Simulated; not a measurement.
The starting structures come from a database of crystals and need not be the phases stable at ambient conditions.

**Evanescent states of VPO5 (P4/nmm, not sure to be the ambient phase, 14 atoms a cell, 11.9 Å³ an atom, -4 GPa at this level) along the normal of (111)**

All values below come from r2SCAN (plane waves, PAW).

The gap is the functional's own, uncorrected, and κ follows it; spin-orbit coupling is left out.

Energies count from the valence-band top; κ is the least over a 4×4 mesh across the current.

```csv
E (eV),κ (1/Å),where
0.05,0.176,Γ
0.15,0.303,Γ
0.25,0.398,off Γ
0.35,0.405,off Γ
0.45,[?],off Γ
0.55,[?],off Γ
0.65,[?],off Γ
0.75,[?],off Γ
0.85,[?],off Γ
0.95,[?],off Γ
1.05,[?],off Γ
1.15,[?],off Γ
1.25,[?],off Γ
1.35,0.334,off Γ
1.45,0.300,off Γ
1.55,0.251,off Γ
1.65,0.168,off Γ
```

Question: Fill in the missing entries.

Answer: 
- 0.45, κ (1/Å): 0.410
- 0.55, κ (1/Å): 0.413
- 0.65, κ (1/Å): 0.414
- 0.75, κ (1/Å): 0.412
- 0.85, κ (1/Å): 0.408
- 0.95, κ (1/Å): 0.401
- 1.05, κ (1/Å): 0.391
- 1.15, κ (1/Å): 0.377
- 1.25, κ (1/Å): 0.359
